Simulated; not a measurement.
Consider this model of amorphous silicon (Si100). The frame is taken from the quench, at a set temperature of 300 K (mean kinetic temperature of the stretch 310 K), run with the CHGNet potential and a short-range wall. The volume is set by the preparation, not predicted. It is a model cell: composition and starting density were chosen by hand, and all elements were melted together. Levels lie close to the Fermi energy in this frame, and no moments were tried. The stretch lasted under a few ps.

```yaml
crystal:
  lattice:
    - [12.79193, 0.00000, 0.00000]
    - [0.00000, 12.79193, 0.00000]
    - [0.00000, 0.00000, 12.79193]
  atoms:
    - { symbol: Si, position: [0.80915, 0.09014, 0.67244] }
    - { symbol: Si, position: [0.34387, 0.18566, 0.33374] }
    - { symbol: Si, position: [0.08163, 0.94766, 0.47044] }
    - { symbol: Si, position: [0.08589, 0.53376, 0.93409] }
    - { symbol: Si, position: [0.27943, 0.03088, 0.24415] }
    - { symbol: Si, position: [0.07383, 0.11161, 0.03785] }
    - { symbol: Si, position: [0.09929, 0.41591, 0.08701] }
    - { symbol: Si, position: [0.24961, 0.47944, 0.70080] }
    - { symbol: Si, position: [0.82173, 0.88997, 0.03740] }
    - { symbol: Si, position: [0.53326, 0.67043, 0.21709] }
    - { symbol: Si, position: [0.25701, 0.44844, 0.18149] }
    - { symbol: Si, position: [0.91802, 0.01761, 0.53907] }
    - { symbol: Si, position: [0.83405, 0.02499, 0.91804] }
    - { symbol: Si, position: [0.32041, 0.74847, 0.89814] }
    - { symbol: Si, position: [0.55979, 0.42849, 0.03403] }
    - { symbol: Si, position: [0.86987, 0.49948, 0.49143] }
    - { symbol: Si, position: [0.41014, 0.26893, 0.74992] }
    - { symbol: Si, position: [0.51178, 0.67912, 0.88853] }
    - { symbol: Si, position: [0.26687, 0.48685, 0.89627] }
    - { symbol: Si, position: [0.33954, 0.88093, 0.33842] }
    - { symbol: Si, position: [0.61176, 0.68663, 0.04102] }
    - { symbol: Si, position: [0.63761, 0.14243, 0.62920] }
    - { symbol: Si, position: [0.36281, 0.41256, 0.48285] }
    - { symbol: Si, position: [0.56778, 0.95061, 0.16211] }
    - { symbol: Si, position: [0.04228, 0.27748, 0.98327] }
    - { symbol: Si, position: [0.24721, 0.77596, 0.06097] }
    - { symbol: Si, position: [0.30626, 0.88438, 0.62154] }
    - { symbol: Si, position: [0.82083, 0.36517, 0.60621] }
    - { symbol: Si, position: [0.64086, 0.39084, 0.87193] }
    - { symbol: Si, position: [0.95826, 0.49396, 0.78320] }
    - { symbol: Si, position: [0.60206, 0.83659, 0.84218] }
    - { symbol: Si, position: [0.10908, 0.35747, 0.41878] }
    - { symbol: Si, position: [0.17386, 0.30339, 0.72482] }
    - { symbol: Si, position: [0.22820, 0.61752, 0.26037] }
    - { symbol: Si, position: [0.98746, 0.12874, 0.19859] }
    - { symbol: Si, position: [0.63368, 0.32335, 0.58593] }
    - { symbol: Si, position: [0.90228, 0.73509, 0.96947] }
    - { symbol: Si, position: [0.52614, 0.37750, 0.43612] }
    - { symbol: Si, position: [0.64451, 0.86466, 0.01994] }
    - { symbol: Si, position: [0.35928, 0.74334, 0.21740] }
    - { symbol: Si, position: [0.31405, 0.31012, 0.90564] }
    - { symbol: Si, position: [0.36498, 0.11290, 0.52119] }
    - { symbol: Si, position: [0.51746, 0.11669, 0.74849] }
    - { symbol: Si, position: [0.10591, 0.05992, 0.31080] }
    - { symbol: Si, position: [0.86319, 0.30782, 0.97534] }
    - { symbol: Si, position: [0.98759, 0.56129, 0.61375] }
    - { symbol: Si, position: [0.20162, 0.03258, 0.57697] }
    - { symbol: Si, position: [0.07252, 0.68849, 0.01982] }
    - { symbol: Si, position: [0.52330, 0.59611, 0.72914] }
    - { symbol: Si, position: [0.46172, 0.27666, 0.01538] }
    - { symbol: Si, position: [0.07670, 0.81329, 0.72714] }
    - { symbol: Si, position: [0.57808, 0.52833, 0.32801] }
    - { symbol: Si, position: [0.15483, 0.98756, 0.76191] }
    - { symbol: Si, position: [0.69655, 0.81529, 0.64536] }
    - { symbol: Si, position: [0.57465, 0.08783, 0.46828] }
    - { symbol: Si, position: [0.52600, 0.84702, 0.57242] }
    - { symbol: Si, position: [0.13637, 0.48838, 0.54366] }
    - { symbol: Si, position: [0.76310, 0.60632, 0.99056] }
    - { symbol: Si, position: [0.77372, 0.93572, 0.76858] }
    - { symbol: Si, position: [0.83178, 0.84983, 0.53013] }
    - { symbol: Si, position: [0.68396, 0.10679, 0.15050] }
    - { symbol: Si, position: [0.95031, 0.75965, 0.29634] }
    - { symbol: Si, position: [0.02664, 0.01488, 0.89264] }
    - { symbol: Si, position: [0.01905, 0.29416, 0.62592] }
    - { symbol: Si, position: [0.46302, 0.68432, 0.57983] }
    - { symbol: Si, position: [0.51731, 0.21725, 0.35525] }
    - { symbol: Si, position: [0.51043, 0.91670, 0.40637] }
    - { symbol: Si, position: [0.83016, 0.61330, 0.81983] }
    - { symbol: Si, position: [0.74536, 0.16473, 0.99413] }
    - { symbol: Si, position: [0.72002, 0.58359, 0.46110] }
    - { symbol: Si, position: [0.80599, 0.27723, 0.37971] }
    - { symbol: Si, position: [0.27243, 0.35349, 0.32917] }
    - { symbol: Si, position: [0.92889, 0.85545, 0.82802] }
    - { symbol: Si, position: [0.37860, 0.47348, 0.04340] }
    - { symbol: Si, position: [0.37584, 0.93382, 0.13213] }
    - { symbol: Si, position: [0.97635, 0.74732, 0.59248] }
    - { symbol: Si, position: [0.19492, 0.63686, 0.43848] }
    - { symbol: Si, position: [0.66702, 0.25055, 0.25535] }
    - { symbol: Si, position: [0.58824, 0.19850, 0.90423] }
    - { symbol: Si, position: [0.47424, 0.94081, 0.74416] }
    - { symbol: Si, position: [0.80307, 0.09701, 0.42205] }
    - { symbol: Si, position: [0.91614, 0.20001, 0.76402] }
    - { symbol: Si, position: [0.96133, 0.48425, 0.19070] }
    - { symbol: Si, position: [0.69561, 0.63143, 0.67927] }
    - { symbol: Si, position: [0.31388, 0.91109, 0.82392] }
    - { symbol: Si, position: [0.53608, 0.40768, 0.71881] }
    - { symbol: Si, position: [0.83598, 0.04544, 0.23742] }
    - { symbol: Si, position: [0.63132, 0.81101, 0.29273] }
    - { symbol: Si, position: [0.28628, 0.70817, 0.59132] }
    - { symbol: Si, position: [0.94236, 0.91079, 0.18464] }
    - { symbol: Si, position: [0.94383, 0.40251, 0.35820] }
    - { symbol: Si, position: [0.81941, 0.36126, 0.79614] }
    - { symbol: Si, position: [0.31251, 0.27262, 0.59436] }
    - { symbol: Si, position: [0.77716, 0.76286, 0.37903] }
    - { symbol: Si, position: [0.67027, 0.42748, 0.19115] }
    - { symbol: Si, position: [0.20918, 0.67560, 0.75490] }
    - { symbol: Si, position: [0.04521, 0.64429, 0.19226] }
    - { symbol: Si, position: [0.81732, 0.45737, 0.09234] }
    - { symbol: Si, position: [0.06066, 0.77647, 0.43716] }
    - { symbol: Si, position: [0.16703, 0.18833, 0.42864] }
```

These are PBE, scalar-relativistic without spin-orbit coupling (plane waves to 420 eV, PAW) values and carry that method's errors. Sampling: one k-point at (1/4, 1/4, 1/4); Fermi-Dirac width 0.05 eV; no spin polarisation. One k-point is coarse where levels lie close to the Fermi energy, as here: forces can move by some tenths of an eV/Å on a denser mesh.

What static pressure (without the ions' kinetic part) does the frame have on this sampling and cutoff?

-1.9 kbar

Which atoms bear the largest forces, and how large is the r.m.s. force component?

Si88 (2.38 eV/Å along [-0.78, 0.61, -0.15]), Si70 (2.22 eV/Å along [-0.57, 0.81, -0.11]), Si43 (1.94 eV/Å along [-0.38, 0.23, 0.90]), Si87 (1.90 eV/Å along [-0.77, 0.09, 0.63]), Si94 (1.86 eV/Å along [0.59, -0.76, 0.26]), Si23 (1.85 eV/Å along [-0.80, 0.35, 0.49]), Si52 (1.78 eV/Å along [0.82, -0.47, 0.33]), Si99 (1.74 eV/Å along [0.52, -0.84, -0.14]). The r.m.s. component is 0.63 eV/Å.
